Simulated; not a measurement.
The parent structure is Ni2Si (space group Pnma, No. 62; a = 4.938 Å, b = 3.696 Å, c = 7.008 Å; non-magnetic).

Structures relaxed with r2SCAN, scalar-relativistic without spin-orbit coupling.

Base:

Simulated powder pattern, Cu Kα1, λ = 1.54056 Å (kinematic, ideal powder, no thermal factors, no anomalous dispersion; the 14 strongest lines at most, above 2 %, up to 2θ = 90°):

| 2θ (°) | I/Imax (%) | hkl |
|---|---|---|
| 32.83 | 25 | (111) |
| 39.84 | 44 | (112) |
| 42.79 | 32 | (103) |
| 44.07 | 73 | (210) |
| 44.87 | 40 | (202) |
| 45.92 | 100 | (013) |
| 46.03 | 87 | (211) |
| 49.27 | 64 | (020) |
| 49.69 | 27 | (113) |
| 54.00 | 26 | (203) |
| 68.83 | 20 | (222) |
| 76.10 | 17 | (223) |
| 84.92 | 18 | (314) |
| 87.84 | 15 | (412) |

Modification: every Si is replaced by Mn, then cell and atoms are relaxed.

Q: How do the reflections move or split?

A: 
Simulated powder pattern, Cu Kα1, λ = 1.54056 Å (kinematic, ideal powder, no thermal factors, no anomalous dispersion; the 14 strongest lines at most, above 2 %, up to 2θ = 90°):

```json
[
 {"2θ (°)": "43.54", "d (Å)": "2.077", "I/Imax (%)": "3.0", "hkl": "(202)"},
 {"2θ (°)": "43.61", "d (Å)": "2.074", "I/Imax (%)": "100", "hkl": "(013)"},
 {"2θ (°)": "43.67", "d (Å)": "2.071", "I/Imax (%)": "95", "hkl": "(210)"},
 {"2θ (°)": "45.40", "d (Å)": "1.996", "I/Imax (%)": "5.8", "hkl": "(211)"},
 {"2θ (°)": "49.01", "d (Å)": "1.857", "I/Imax (%)": "36", "hkl": "(020)"},
 {"2θ (°)": "51.73", "d (Å)": "1.766", "I/Imax (%)": "55", "hkl": "(203)"},
 {"2θ (°)": "74.02", "d (Å)": "1.280", "I/Imax (%)": "34", "hkl": "(223)"},
 {"2θ (°)": "76.09", "d (Å)": "1.250", "I/Imax (%)": "7.8", "hkl": "(006)"},
 {"2θ (°)": "76.28", "d (Å)": "1.247", "I/Imax (%)": "6.4", "hkl": "(400)"},
 {"2θ (°)": "86.17", "d (Å)": "1.128", "I/Imax (%)": "2.6", "hkl": "(412)"},
 {"2θ (°)": "87.94", "d (Å)": "1.109", "I/Imax (%)": "11", "hkl": "(033)"},
 {"2θ (°)": "87.98", "d (Å)": "1.109", "I/Imax (%)": "11", "hkl": "(230)"}
]
```

The indices refer to each structure's own conventional cell; one index is shown for lines that coincide.

The magnetic state is the one reached from the starting moments; the real material's order can differ, and small cells can't hold many antiferromagnetic ones. Whether these cells are dynamically stable was not tested. As relaxed here, MnNi2 is a hypothetical phase, not in the database extracts checked. Starting moments died away, wholly or in part, for the base; another magnetic solution may exist. Spin-polarised in the final run: MnNi2; the other runs are not.
